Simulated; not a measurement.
Step 4 of the relaxation of Ni interstitial in NiAl (Pm-3m), charge 0: positions (Å) and forces (eV/Å). Method: PBE, PAW (plane waves to 420 eV). 4×4×4 shifted k-points, no spin polarisation. The relaxation began from host sites. No random moves were made, so the site's symmetry is held. Other starts of this defect can end lower.

```
55
Lattice="8.6790 0.0000 0.0000 0.0000 8.6790 0.0000 0.0000 0.0000 8.6790" Properties=species:S:1:pos:R:3:forces:R:3 pbc="T T T"
Al     1.7897     1.7849     1.4465    0.4101   -0.0379    0.0000
Ni     0.0000    -0.3338    -0.4569    0.0000   -0.1337   -0.1960
Al     1.4071     1.4357     4.3140    0.0385    0.0271   -0.0069
Ni     0.0000    -0.3338     3.3498    0.0000   -0.1337    0.1960
Al     1.4071     1.4357     7.2579    0.0385    0.0271    0.0069
Ni     0.0000    -0.0910     5.7860    0.0000    0.0223    0.0000
Al     1.4733     4.4243     1.4465   -0.0266   -0.0002    0.0000
Ni     0.0000     2.9378     0.1008    0.0000    0.0127   -0.2497
Al     1.4322     4.3139     4.3429    0.0370    0.0191   -0.0267
Ni     0.0000     2.9378     2.7922    0.0000    0.0127    0.2497
Al     1.4322     4.3139     7.2290    0.0370    0.0191    0.0267
Ni     0.0000     2.8868     5.7860    0.0000   -0.0498    0.0000
Al     1.3885     7.2810     1.4465    0.1324   -0.2185    0.0000
Ni     0.0000     5.7578    -0.0466    0.0000    0.0261    0.0056
Al     1.5721     7.1253     4.4248   -0.0358    0.0802   -0.1339
Ni     0.0000     5.7578     2.9396    0.0000    0.0261   -0.0056
Al     1.5721     7.1253     7.1472   -0.0358    0.0802    0.1339
Ni     0.0000     5.7414     5.7860    0.0000    0.0215    0.0000
Al     4.3395     1.4476     1.4465    0.0000    0.0907    0.0000
Ni     2.8551    -0.0075     0.0026   -0.0088    0.0584    0.0164
Al     4.3395     1.4257     4.3415    0.0000   -0.0185   -0.0058
Ni     2.8551    -0.0075     2.8904   -0.0088    0.0584   -0.0164
Al     4.3395     1.4257     7.2304    0.0000   -0.0185    0.0058
Ni     2.9045     0.0534     5.7860   -0.0178   -0.0544    0.0000
Al     4.3395     4.3397     1.4465    0.0000   -0.0435    0.0000
Ni     2.9845     2.9794    -0.1528   -0.0547   -0.0834    0.1065
Al     4.3395     4.3912     4.3794    0.0000   -0.0260   -0.0579
Ni     2.9845     2.9794     3.0458   -0.0547   -0.0834   -0.1065
Al     4.3395     4.3912     7.1926    0.0000   -0.0260    0.0579
Ni     2.8704     2.8648     5.7860   -0.0014    0.0337    0.0000
Al     4.3395     7.2728     1.4465    0.0000   -0.0124    0.0000
Ni     2.9085     5.8070     0.0317    0.0238    0.0088   -0.0487
Al     4.3395     7.2613     4.3360    0.0000   -0.0421   -0.0012
Ni     2.9085     5.8070     2.8613    0.0238    0.0088    0.0487
Al     4.3395     7.2613     7.2360    0.0000   -0.0421    0.0012
Ni     2.9427     5.7248     5.7860   -0.0234    0.0379    0.0000
Al     6.8892     1.7849     1.4465   -0.4101   -0.0379    0.0000
Ni     5.8238    -0.0075     0.0026    0.0088    0.0584    0.0164
Al     7.2719     1.4357     4.3140   -0.0385    0.0271   -0.0069
Ni     5.8238    -0.0075     2.8904    0.0088    0.0584   -0.0164
Al     7.2719     1.4357     7.2579   -0.0385    0.0271    0.0069
Ni     5.7744     0.0534     5.7860    0.0178   -0.0544    0.0000
Al     7.2056     4.4243     1.4465    0.0266   -0.0002    0.0000
Ni     5.6945     2.9794    -0.1528    0.0547   -0.0834    0.1065
Al     7.2467     4.3139     4.3429   -0.0370    0.0191   -0.0267
Ni     5.6945     2.9794     3.0458    0.0547   -0.0834   -0.1065
Al     7.2467     4.3139     7.2290   -0.0370    0.0191    0.0267
Ni     5.8086     2.8648     5.7860    0.0014    0.0337    0.0000
Al     7.2905     7.2810     1.4465   -0.1324   -0.2185    0.0000
Ni     5.7705     5.8070     0.0317   -0.0238    0.0088   -0.0487
Al     7.1068     7.1253     4.4248    0.0358    0.0802   -0.1339
Ni     5.7705     5.8070     2.8613   -0.0238    0.0088    0.0487
Al     7.1068     7.1253     7.1472    0.0358    0.0802    0.1339
Ni     5.7363     5.7248     5.7860    0.0234    0.0379    0.0000
Ni     0.0000     0.6534     1.4465    0.0000    0.3727    0.0000
```

The cell's energy here lies 0.051 eV above the relaxed end, reached after 6 steps.
